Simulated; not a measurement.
Response to strain in MoSi2

Take MoSi$_{2}$ (space group I4/mmm, No. 139; relaxed with 0.1 eV smearing) as the base.

```
CELL_PARAMETERS angstrom
     -1.60839     1.60839     3.93729
      1.60839    -1.60839     3.93729
      1.60839     1.60839    -3.93729
ATOMIC_POSITIONS crystal
  Mo 0.00000 0.00000 0.00000
  Si 0.33508 0.33508 0.00000
  Si 0.66492 0.66492 0.00000
```

Cartesian axes are those of the cell as printed.

Strains are applied to the cell and any free atomic positions relax; under biaxial strain the out-of-plane vector relaxes too; under stress the whole cell relaxes.

The values are results of Kohn–Sham DFT with the PBE functional, run with PAW and 420 eV plane waves, scalar-relativistic without spin-orbit coupling, not measurements.

Notes on the quantities. energy relative to the base: free energy F.

```tsv
case	space group	energy relative to the base	shortest interatomic distance
base	I4/mmm (No. 139)	0 meV/atom	2.597 Å
biaxial strain +2.18 %, plane normal [001], relaxed out of plane	I4/mmm (No. 139)	+18 meV/atom	2.574 Å
isotropic strain −5.83 %	I4/mmm (No. 139)	+0.327 eV/atom	2.469 Å
uniaxial strain ε_yy = −1.24 %	Immm (No. 71)	+2.6 meV/atom	2.599 Å
uniaxial stress, 0.5 GPa compression along z	I4/mmm (No. 139)	0.0 meV/atom	2.595 Å
uniaxial stress, 1 GPa compression along x	Immm (No. 71)	+0.1 meV/atom	2.599 Å
```

Stability under load was not tested beyond the relaxation. All final runs are without spin polarisation.
